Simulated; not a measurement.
Time series of an NVE run of SiC (zinc blende; 3C polytype), cell Si32C32, with the crystal as the starting point, held near 10 GPa [in the run: it stayed crystalline; density 3.29 g/cm³, volume -2 % from the start crystal's]. Method: PBE (plane waves, PAW). Free energies are counted from the first row's. On the run's last frame a denser k-mesh moved the forces by 0.032 eV/Å rms, the static pressure by -0.27 GPa and the free energy by -64 meV/atom, which is about how far such values are converged.

```tsv
t (fs)	F − F0 (eV)	E_kin (eV)	P (GPa)	gap at the supercell's Γ (eV)
0.0	0.000	2.302	10.02	1.10
33.0	-0.348	2.648	9.79	1.13
66.0	-0.127	2.428	9.92	1.12
99.0	-0.496	2.796	9.83	1.14
132.0	-0.037	2.339	9.94	1.10
165.0	-0.458	2.757	9.93	1.13
198.0	0.030	2.271	9.97	1.07
231.0	-0.629	2.927	9.88	1.11
264.0	-0.210	2.511	9.98	1.15
297.0	-0.277	2.576	9.93	1.05
330.0	-0.183	2.484	9.96	1.12
363.0	-0.074	2.375	9.78	1.10
396.0	-0.313	2.613	10.02	1.09
429.0	-0.114	2.414	9.82	1.10
462.0	-0.376	2.677	10.04	1.08
495.0	-0.121	2.420	9.75	1.11
528.0	-0.139	2.440	10.13	1.08
561.0	-0.256	2.556	9.89	1.09
594.0	-0.283	2.583	10.06	1.14
627.0	-0.341	2.641	9.82	1.10
660.0	-0.053	2.354	10.04	1.11
693.0	-0.395	2.695	9.95	1.09
726.0	-0.217	2.517	9.91	1.13
759.0	-0.306	2.606	9.93	1.09
792.0	-0.180	2.479	9.94	1.03
825.0	-0.079	2.380	10.07	1.14
858.0	-0.116	2.416	9.93	1.09
891.0	-0.134	2.434	9.89	1.08
924.0	-0.258	2.558	10.02	1.10
957.0	0.030	2.270	9.83	1.05
990.0	-0.255	2.555	10.01	1.15
1023.0	-0.171	2.470	9.72	1.09
1056.0	-0.473	2.773	9.96	1.12
1089.0	-0.109	2.409	9.76	1.14
1122.0	-0.299	2.599	10.06	1.02
1155.0	-0.066	2.366	9.78	1.11
1188.0	-0.244	2.544	9.96	1.13
1221.0	0.035	2.266	9.86	1.11
1254.0	-0.177	2.477	9.95	1.10
1287.0	0.035	2.265	9.92	1.06
1320.0	0.014	2.286	9.79	1.11
1353.0	-0.183	2.484	10.05	1.06
1386.0	0.013	2.288	10.00	1.12
1419.0	-0.377	2.677	9.98	1.08
1452.0	0.106	2.195	9.94	1.05
1485.0	-0.450	2.750	9.96	1.11
1518.0	-0.153	2.453	10.03	1.14
1551.0	-0.242	2.542	9.89	1.12
1584.0	-0.150	2.450	9.88	1.03
1617.0	0.058	2.242	9.91	1.06
1650.0	-0.254	2.554	9.96	1.12
1683.0	-0.077	2.376	9.83	1.07
1716.0	-0.233	2.533	9.99	1.10
1749.0	0.015	2.285	9.87	1.03
1782.0	-0.201	2.500	9.96	1.03
1815.0	-0.332	2.632	9.83	1.08
1848.0	-0.084	2.385	9.91	1.11
1881.0	-0.342	2.641	9.93	1.12
1914.0	0.051	2.250	9.85	1.03
1947.0	-0.365	2.665	10.01	1.10
1980.0	-0.210	2.509	9.82	1.12
2013.0	-0.342	2.642	10.04	1.10
2046.0	-0.020	2.320	9.90	1.11
2079.0	-0.418	2.717	9.91	1.08
2112.0	-0.153	2.452	9.88	1.15
2145.0	-0.269	2.569	9.90	1.10
2178.0	-0.006	2.307	9.89	1.07
2211.0	-0.351	2.650	9.74	1.15
2244.0	-0.124	2.424	9.91	1.06
2277.0	-0.227	2.527	9.86	1.11
2310.0	-0.427	2.726	9.90	1.08
```

Q: Estimate the mean temperature and pressure of the run and judge its energy conservation.

A: With 3N − 3 = 189 degrees of freedom, T = 2⟨E_kin⟩/((3N − 3)k_B) = 306 K over all steps; mean pressure 9.93 ± 0.01 GPa; F + E_kin drifts by -0.01 meV/atom per ps, negligible against the kinetic energy of 39 meV/atom. The gap at the supercell's Γ point averages 1.09 eV.
